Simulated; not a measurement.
Spacing of the highest filled and lowest empty level at the zone centre in eight small model glasses of hand-chosen composition and density, fast-quenched (anions pushed apart in CHGNet runs), each at its PBE geometry, by PBE and by r2SCAN (plane waves, PAW). The cells are the first eight to finish that balance their formal charges, show no moments and no lower geometry on charging where those were tested, and have a gap at both levels; defect levels can set the spacings.

```
cell          quench by  pressure (GPa)             levels at the gap  PBE (eV)  experiment, tabulated (eV)
---------  ------------  --------------  ----------------------------  --------  --------------------------
Ga24O38Hf        CHGNet             0.1  localised at the filled edge      1.66                           -
Ti20O42Zr        CHGNet             1.7  localised at the filled edge      2.74                           -
Zr20O45P2        CHGNet             0.9  localised at the filled edge      3.81                           -
Ga24O38Si        CHGNet            -0.6  localised at the filled edge      1.42                           -
Ti20O42Si        CHGNet             0.0  localised at the filled edge      2.67                           -
Ga24O38Sn        CHGNet             1.9  localised at the filled edge      1.31                           -
Al54O81    ab initio MD             0.0  localised at the filled edge      3.25                           -
Zr20O43B2        CHGNet            -0.1  localised at the filled edge      3.68                           -
```

**Question.** What does r2SCAN give, and how does it move these values against PBE?

**Answer.** Ga24O38Hf 2.20, Ti20O42Zr 3.08, Zr20O45P2 4.28, Ga24O38Si 1.95, Ti20O42Si 3.00, Ga24O38Sn 1.84, Al54O81 3.88, Zr20O43B2 4.16 eV. It raises them by +0.32 to +0.63 eV, +0.48 eV on average. A straight line through the eight gives r2SCAN = 0.98 × PBE +0.53 eV, with a scatter of 0.10 eV.
